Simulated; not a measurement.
Start of a relaxation of (CdS)6/(CdSe)6 zinc blende (001) superlattice on CdSe +3.0% (CdS and CdSe held in this type, which need not be the stable form):

```yaml
crystal:
  lattice:
    - [4.51311, 0.00000, 0.00000]
    - [0.00000, 4.51311, 0.00000]
    - [0.00000, 0.00000, 35.01470]
  atoms:
    - { symbol: Cd, position: [0.00000, 0.00000, 0.00000] }
    - { symbol: S, position: [0.50000, 0.00000, 0.04003] }
    - { symbol: Cd, position: [0.50000, 0.50000, 0.08006] }
    - { symbol: S, position: [0.00000, 0.50000, 0.12010] }
    - { symbol: Cd, position: [0.00000, 0.00000, 0.16013] }
    - { symbol: S, position: [0.50000, 0.00000, 0.20016] }
    - { symbol: Cd, position: [0.50000, 0.50000, 0.24019] }
    - { symbol: S, position: [0.00000, 0.50000, 0.28022] }
    - { symbol: Cd, position: [0.00000, 0.00000, 0.32026] }
    - { symbol: S, position: [0.50000, 0.00000, 0.36029] }
    - { symbol: Cd, position: [0.50000, 0.50000, 0.40032] }
    - { symbol: S, position: [0.00000, 0.50000, 0.44035] }
    - { symbol: Cd, position: [0.00000, 0.00000, 0.48038] }
    - { symbol: Se, position: [0.50000, 0.00000, 0.52369] }
    - { symbol: Cd, position: [0.50000, 0.50000, 0.56699] }
    - { symbol: Se, position: [0.00000, 0.50000, 0.61029] }
    - { symbol: Cd, position: [0.00000, 0.00000, 0.65359] }
    - { symbol: Se, position: [0.50000, 0.00000, 0.69689] }
    - { symbol: Cd, position: [0.50000, 0.50000, 0.74019] }
    - { symbol: Se, position: [0.00000, 0.50000, 0.78349] }
    - { symbol: Cd, position: [0.00000, 0.00000, 0.82679] }
    - { symbol: Se, position: [0.50000, 0.00000, 0.87010] }
    - { symbol: Cd, position: [0.50000, 0.50000, 0.91340] }
    - { symbol: Se, position: [0.00000, 0.50000, 0.95670] }
```

The numbers are results of PBE (plane waves to 420 eV, PAW), not measurements. Scalar-relativistic, without spin–orbit coupling. Its k-point mesh 5×5×1, Fermi–Dirac width 0.01 eV.

Held fixed: cell quantities a, b, angles; free forces relaxed under 0.02 eV/Å.

**Question.** What does it relax into, and how much energy is released?

**Answer.** The energy falls by 0.215 eV, and the end has space group P-4m2, which the start had and the run cannot lower.

```yaml
crystal:
  lattice:
    - [4.51311, 0.00000, 0.00000]
    - [0.00000, 4.51311, 0.00000]
    - [0.00000, 0.00000, 33.47153]
  atoms:
    - { symbol: Cd, position: [0.00000, 0.00000, 0.00568] }
    - { symbol: S, position: [0.50000, 0.00000, 0.04504] }
    - { symbol: Cd, position: [0.50000, 0.50000, 0.08416] }
    - { symbol: S, position: [0.00000, 0.50000, 0.12318] }
    - { symbol: Cd, position: [0.00000, 0.00000, 0.16219] }
    - { symbol: S, position: [0.50000, 0.00000, 0.20120] }
    - { symbol: Cd, position: [0.50000, 0.50000, 0.24019] }
    - { symbol: S, position: [0.00000, 0.50000, 0.27919] }
    - { symbol: Cd, position: [0.00000, 0.00000, 0.31819] }
    - { symbol: S, position: [0.50000, 0.00000, 0.35720] }
    - { symbol: Cd, position: [0.50000, 0.50000, 0.39623] }
    - { symbol: S, position: [0.00000, 0.50000, 0.43534] }
    - { symbol: Cd, position: [0.00000, 0.00000, 0.47471] }
    - { symbol: Se, position: [0.50000, 0.00000, 0.51880] }
    - { symbol: Cd, position: [0.50000, 0.50000, 0.56291] }
    - { symbol: Se, position: [0.00000, 0.50000, 0.60715] }
    - { symbol: Cd, position: [0.00000, 0.00000, 0.65146] }
    - { symbol: Se, position: [0.50000, 0.00000, 0.69581] }
    - { symbol: Cd, position: [0.50000, 0.50000, 0.74019] }
    - { symbol: Se, position: [0.00000, 0.50000, 0.78457] }
    - { symbol: Cd, position: [0.00000, 0.00000, 0.82893] }
    - { symbol: Se, position: [0.50000, 0.00000, 0.87324] }
    - { symbol: Cd, position: [0.50000, 0.50000, 0.91747] }
    - { symbol: Se, position: [0.00000, 0.50000, 0.96159] }
```
